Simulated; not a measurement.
A periodic model of liquid or glassy (it is in mid-quench) Ta₁₈O₁₈N₁₈: The frame is taken from the quench, at a set temperature of 2320 K (mean kinetic temperature of the ramp that ends there 2524 K), run with the CHGNet potential and a short-range wall. O and N atoms were pushed apart under 1.9 Å during the dynamics, to hinder bonds among them. The volume is set by the preparation, not predicted. It is a model cell: composition and starting density were chosen by hand, and all elements were melted together. Levels lie close to the Fermi energy in this frame, and no moments were tried. The stretch lasted under a few ps.

```
TaNO
1.0
    9.04814     0.00000     0.00000
    0.00000     9.04814     0.00000
    0.00000     0.00000     9.04814
Ta O N
18 18 18
Direct
  0.10217   0.29679   0.29650
  0.49169   0.60492   0.13480
  0.67180   0.10422   0.07072
  0.50902   0.27372   0.40190
  0.26832   0.10116   0.58406
  0.57115   0.02858   0.75945
  0.90082   0.01345   0.59667
  0.33499   0.77180   0.80264
  0.85303   0.44806   0.00471
  0.98020   0.08071   0.92976
  0.82867   0.33330   0.62704
  0.16878   0.62080   0.14530
  0.82604   0.80442   0.23383
  0.27703   0.24847   0.98621
  0.39319   0.94918   0.24850
  0.69951   0.66973   0.80304
  0.61462   0.83418   0.48101
  0.07235   0.60993   0.48939
  0.09888   0.99532   0.49630
  0.71096   0.46048   0.78447
  0.23779   0.69255   0.63920
  0.00097   0.43806   0.15111
  0.17618   0.22929   0.80425
  0.19504   0.72096   0.93283
  0.94480   0.54799   0.65572
  0.03246   0.93058   0.79580
  0.34015   0.30297   0.53875
  0.56994   0.67145   0.60480
  0.80290   0.97505   0.39612
  0.48888   0.41491   0.25821
  0.63916   0.91944   0.93627
  0.25971   0.15781   0.35086
  0.55236   0.21250   0.88650
  0.32726   0.07948   0.06965
  0.77134   0.86007   0.66097
  0.67093   0.35018   0.51369
  0.89615   0.97364   0.07969
  0.20557   0.48906   0.35425
  0.06271   0.75617   0.28686
  0.35220   0.74092   0.21848
  0.32136   0.43742   0.08171
  0.38511   0.93409   0.46442
  0.81674   0.69496   0.99771
  0.72985   0.56649   0.13299
  0.60293   0.79867   0.26620
  0.08290   0.20711   0.07321
  0.58292   0.06009   0.54990
  0.56585   0.11971   0.25532
  0.98884   0.26512   0.47996
  0.51028   0.66079   0.91436
  0.82475   0.14914   0.74786
  0.90025   0.60813   0.36729
  0.77478   0.27126   0.02430
  0.36322   0.96633   0.73883
```

Level of theory: PBE, scalar-relativistic without spin-orbit coupling (plane waves to 420 eV, PAW). Sampling: the zone centre alone; Fermi-Dirac width 0.1 eV; no spin polarisation. One k-point is coarse where levels lie close to the Fermi energy, as here: forces can move by some tenths of an eV/Å on a denser mesh.

**Question.** What static pressure (without the ions' kinetic part) does the frame have on this sampling and cutoff?

**Answer.** -1.51 GPa

**Question.** What forces act on the atoms?

**Answer.** 
| atom | Fx | Fy | Fz |
|---|---|---|---|
| Ta1 | 0.82 | 1.46 | 0.95 |
| Ta2 | 1.15 | -1.94 | -0.80 |
| Ta3 | -1.12 | -3.16 | -1.05 |
| Ta4 | -1.63 | -0.93 | 0.09 |
| Ta5 | -0.81 | -0.53 | -1.30 |
| Ta6 | 0.88 | 3.08 | 1.98 |
| Ta7 | 3.02 | -0.28 | -2.13 |
| Ta8 | 0.28 | -4.32 | -1.61 |
| Ta9 | 0.99 | 4.16 | -0.70 |
| Ta10 | -0.73 | 1.30 | -1.06 |
| Ta11 | 4.42 | 2.22 | 0.94 |
| Ta12 | 0.19 | 0.07 | 0.80 |
| Ta13 | 2.57 | -1.77 | -1.59 |
| Ta14 | -0.52 | 3.62 | -1.83 |
| Ta15 | 0.09 | 1.24 | 1.76 |
| Ta16 | -1.06 | 0.72 | 0.79 |
| Ta17 | -1.75 | 2.42 | 0.37 |
| Ta18 | 1.39 | -0.41 | -1.04 |
| O19 | -0.88 | 0.14 | 2.56 |
| O20 | 1.40 | -0.21 | 0.88 |
| O21 | -0.25 | -0.17 | -0.49 |
| O22 | 0.87 | 1.93 | 0.07 |
| O23 | 0.23 | -1.21 | -2.16 |
| O24 | -1.60 | -0.65 | 3.52 |
| O25 | -0.36 | -1.49 | 0.03 |
| O26 | -0.20 | 0.97 | -1.57 |
| O27 | 1.79 | -1.18 | 1.48 |
| O28 | 0.28 | 0.61 | 0.13 |
| O29 | 0.83 | -2.30 | 0.07 |
| O30 | 2.03 | 0.90 | 1.71 |
| O31 | -0.23 | 1.43 | -0.01 |
| O32 | 0.67 | -0.69 | -1.96 |
| O33 | -1.25 | -2.77 | -0.27 |
| O34 | 2.26 | -5.05 | 2.25 |
| O35 | -1.15 | -1.89 | 1.22 |
| O36 | -1.81 | 0.44 | -1.90 |
| N37 | -3.05 | -0.89 | 2.43 |
| N38 | -2.54 | -0.23 | 0.11 |
| N39 | -0.24 | -0.61 | -0.45 |
| N40 | -1.18 | -0.93 | -1.61 |
| N41 | -1.43 | 1.77 | -1.38 |
| N42 | 0.51 | -0.20 | -2.34 |
| N43 | -0.12 | -0.74 | 0.52 |
| N44 | -0.86 | 0.65 | -0.71 |
| N45 | -0.32 | 0.18 | -0.32 |
| N46 | 1.01 | 0.33 | 1.21 |
| N47 | 0.45 | 0.36 | 0.56 |
| N48 | -0.16 | -0.30 | -0.72 |
| N49 | -1.53 | 0.43 | 0.42 |
| N50 | -0.68 | 0.34 | -0.46 |
| N51 | 0.66 | 0.64 | 0.85 |
| N52 | -1.64 | 2.42 | 0.18 |
| N53 | 0.36 | -1.88 | 0.90 |
| N54 | -0.02 | 2.89 | 0.65 |
(forces in eV/Å)
